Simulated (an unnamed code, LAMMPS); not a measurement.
# Ge well of 13 atomic layers along [001] in random Si0.3Ge0.7, interfaces one step of a layer

Cell 17.02 × 17.02 × 57.15 Å, Si157Ge563, 720 atoms. Prepared with Tersoff's 1989 multicomponent potential (SiCGe.tersoff) (LAMMPS): minimisation of the atomic positions in this fixed cell, which is under 3.1 GPa of tension in that potential.

That structure was relaxed on in the same fixed cell with the unnamed code with PBE, support functions at accuracy medium on the grid of 370 eV. Basis: localised support functions (accuracy medium) on a full density matrix. k-points: zone centre alone; occupations: Fermi-Dirac, 0.010 eV; spin polarisation not allowed. Scalar-relativistic, no spin-orbit coupling.

Task: What does DFT change in the classical structure?

Result: The energy falls by 0.5 meV an atom over 3 steps; atoms move by 0.031 Å root mean square, 0.06 Å at most.
```
quantity                   classical minimum  after DFT steps
-------------------------  -----------------  ---------------
4-fold atoms (%)                       100.0            100.0
spread of bond angles (°)                0.9              1.2
```
